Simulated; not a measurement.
## Carrier properties of AlSb under load (space group I-4m2)

Here is the system:

```
CELL_PARAMETERS angstrom
      0.00000     3.05502     3.12003
      3.05502     0.00000     3.12003
      3.05502     3.05502     0.00000
ATOMIC_POSITIONS crystal
  Al 0.00000 0.00000 0.00000
  Sb 0.75000 0.75000 0.75000
```

Level of theory: r2SCAN with spin-orbit coupling, rigid bands (plane waves, PAW). Condition of this run: biaxial stress xx = yy = 1 GPa (compression positive) (the target of the relaxation). How the cell was made: cell and atoms relaxed with r2SCAN, then loaded as said.

```yaml
band_gap: 1.20 eV
electron conductivity mass (300 K, dilute): 0.44 (x), 0.44 (y), 0.25 (z) mₑ
hole conductivity mass (300 K, dilute): 0.35 (x), 0.35 (y), 0.45 (z) mₑ
effective density of states N_c (300 K): 2.7e19 cm⁻³
effective density of states N_v (300 K): 4.8e18 cm⁻³
density_of_states_mass_electrons: 1.04 mₑ
density_of_states_mass_holes: 0.33 mₑ
Seebeck coefficient, n-type 1e19 cm⁻³, 300 K: -294 μV/K
Seebeck coefficient, p-type 1e19 cm⁻³, 300 K: 218 μV/K
best p-type power factor at 300 K for τ = 10 fs (best axis; densities from 1e16 to 1e21 cm⁻³ tried, whether or not they can be reached): 5.5 μW/(cm·K²) at 1e20 cm⁻³
```

Rigid bands; masses and Seebeck coefficients take one relaxation time τ for all states and one kind of carrier; polarons and phonon drag are left out.
